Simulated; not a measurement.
Consider HfO$_{2}$ in the fluorite structure (space group Fm-3m, No. 225; a = 5.098 Å).

All numbers come from PBE (PAW; 420 eV plane waves; no spin-orbit coupling), earlier PAW set.

Base values:

| Property | Value |
|---|---|
| Volume per atom | 11.04 Å³ |
| Gap character | direct at X |
| Hole mass | 0.29 mₑ along k, 3.1 mₑ across (at X) |
| Electron mass | 1.2 mₑ along k, 0.74 mₑ across (at X) |

Perturbation: cell and atoms relaxed at a pressure of 75 GPa.

Problem. Estimate the effect on the volume per atom.

Solution. The volume per atom falls by 2.00 Å³, from 11.04 Å³ to 9.04 Å³.

Problem. What happens to the hole mass?

Solution. The hole mass amounts to 0.28 mₑ along k, 2.7 mₑ across (at X).

Problem. Predict the new gap character.

Solution. The gap becomes indirect, from X to Γ, but only just: it is 4.203 eV, against 4.207 eV for the direct gap at X. The conduction-band minima at Γ and X are practically level.

Problem. Estimate the effect on the electron mass.

Solution. The electron mass (degenerate bands, along [100]) is 0.38, 1.6 mₑ (at Γ).

With Hf present, leaving out spin-orbit coupling can change the band edges. Load acts through the strain it causes; cell and atoms are relaxed under it. Masses are band curvatures over ±0.01 Å⁻¹ around the edge. Along k means along the line from Γ to the band edge. Whether these cells are dynamically stable was not tested. No other phases were tried under pressure. This is not the structure that HfO2 has at room temperature and ambient pressure.
